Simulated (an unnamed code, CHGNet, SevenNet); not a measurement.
# How the lattice parameter c of Ta2Se (P4/nmm, No. 129) moves with the method

No measured value is used here.

| level (code) | value (Å) |
|---|---|
| CHGNet 0.3.0 | 10.445 |
| CHGNet-r²SCAN | 10.536 |
| SevenNet-l3i5 | 10.291 |
| LDA (unnamed code) | 9.703 |
| PBE (unnamed code) | 10.630 |
| PBEsol (unnamed code) | 9.867 |
| PBE-D3(BJ) (unnamed code) | 9.646 |
| r²SCAN (unnamed code) | 10.277 |
| r²SCAN+rVV10 (unnamed code) | 9.999 |

Density-functional levels without +SOC have no spin–orbit coupling. LDA: LDA has no dispersion term either, though it tends to give short spacings of layers, chains or molecules. PBE: for a layered or molecular solid the relaxed cell lies over 5 % above the published volume, where the minimum can be shallow. PBE, PBEsol, r²SCAN: the cell comes from a level without a dispersion term, which matters for the spacing of layers, chains or molecules. Cutoffs differ between the levels. The unnamed code's density-functional and Hartree–Fock values are scalar-relativistic unless marked +SOC, with PAW data made under PBE.

Machine-learned potentials (CHGNet 0.3.0, CHGNet-r²SCAN, SevenNet-l3i5) are trained on DFT data: a solid inside that data is no test of them.

The unnamed code is a quantum-chemistry and plane-wave program.
